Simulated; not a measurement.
Starting structure for Al on the 1x1 (110) surface of zinc-blende GaAs (cut with top plane As + Ga), one in a 2x1 cell, started at the site 'top As'.

Host crystal: zinc-blende GaAs, with a band gap (PBE, scalar-relativistic without spin-orbit coupling).

```
CELL_PARAMETERS angstrom
      8.12558     0.00000     0.00000
      0.00000     5.74565     0.00000
      0.00000     0.00000    27.50000
ATOMIC_POSITIONS crystal
  As 0.00000 0.76212 0.34384
  As 0.50000 0.76212 0.34384
  Ga 0.25000 0.55290 0.36878
  Ga 0.75000 0.55290 0.36878
  As 0.25000 0.22684 0.42632
  As 0.75000 0.22684 0.42632
  Ga 0.00000 0.97491 0.42348
  Ga 0.50000 0.97491 0.42348
  As 0.00000 0.73504 0.50000
  As 0.50000 0.73504 0.50000
  Ga 0.25000 0.48141 0.50000
  Ga 0.75000 0.48141 0.50000
  As 0.25000 0.22684 0.57368
  As 0.75000 0.22684 0.57368
  Ga 0.00000 0.97492 0.57653
  Ga 0.50000 0.97492 0.57653
  As 0.00000 0.76211 0.65617
  As 0.50000 0.76211 0.65617
  Ga 0.25000 0.55290 0.63122
  Ga 0.75000 0.55290 0.63122
  Al 0.00000 0.76211 0.74562
```

Calculation: PBE (plane waves to 420 eV, PAW).

Set-up: 21 atoms, 8.6 Å thick at the start under the adsorbate (thin: gaps and levels are the slab's own); mesh 3x4x1; 0.01 eV smearing; dipole correction on; 8 atoms held, the rest relaxed; start symmetry kept, larger cells not searched; spin-polarised, no spin-orbit, no U, no dispersion correction. Held atoms (counted from 1): 1, 2, 3, 4, 5, 6, 7, 8.

### Question
Which atoms move most when this structure relaxes, how far, and what energy is gained?

### Answer
the energy falls by 1.10 eV. The run ends with a moment of 0.7 μB a cell, a value that depends on the mesh. At the end it is bonded to As + 2 Ga. In PBE it is, or lies within 0.03 eV of, the lowest of the starts that converged. Moves over a fifth of the largest (Å, atoms counted from 1):

```json
[
 {"atom": "Al21", "Δx": "0.00", "Δy": "2.55", "Δz": "-2.02"}
]
```

Path of the relaxation:

```json
[
 {"step": "1", "E − E_final (eV)": "1.098"},
 {"step": "5", "E − E_final (eV)": "0.959"},
 {"step": "8", "E − E_final (eV)": "0.927"},
 {"step": "12", "E − E_final (eV)": "0.720"},
 {"step": "15", "E − E_final (eV)": "0.510"},
 {"step": "19", "E − E_final (eV)": "0.261"},
 {"step": "22", "E − E_final (eV)": "0.041"},
 {"step": "26", "E − E_final (eV)": "0.000"}
]
```
